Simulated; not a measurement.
We consider SiO₂ (C2/c, No. 15), described by PBEsol (PAW).

Settings: plane-wave cutoff 520 eV, 6×6×6 k mesh, perturbation theory, scalar-relativistic PAW data made under PBE.

Cell (relaxed at this level):

```
O2Si
1.0
    3.66969     6.43772    -0.51110
   -3.66969     6.43772     0.51110
   -4.49920     0.00000     6.56769
Si O
8 16
Cartesian
 -1.76489   4.64817   5.48489
 -4.98391   4.64817   4.36665
 -2.73431   8.22726   1.08280
  0.48471   8.22726   2.20104
 -0.44122   5.25302   2.60975
 -1.80838   5.25302   0.67410
 -4.05798   7.62242   3.95795
 -2.69082   7.62242   5.89359
  1.83485   3.21886  -0.25555
 -4.08445   3.21886   3.53940
 -3.37440   4.09823   4.92577
 -1.12480   8.77721   1.64192
  0.46023  10.83441   0.28581
 -2.70983  10.83441   2.99804
 -4.95943   2.04103   6.28188
 -1.78937   2.04103   3.56966
 -1.21885   4.81022   3.95851
 -5.52995   4.81022   5.89303
 -3.28035   8.06522   2.60918
  1.03075   8.06522   0.67466
 -4.40282   6.03332   3.74067
 -2.34598   6.03332   6.11087
 -0.09638   6.84211   2.82703
 -2.15322   6.84211   0.45682
```

**Question.** What does this level give for the electronic dielectric constant ε∞ (mean over three axes)?

**Answer.** 
- electronic dielectric constant ε∞ (mean over three axes) = 4.17

Note: the relaxation could not lower the start's symmetry, so the cell can be a saddle point above a distorted one; the run finds an imaginary mode (332i cm⁻¹), so the cell is a saddle point at this level.

Cost on a shared machine: about 9 core-hours (a rough figure).
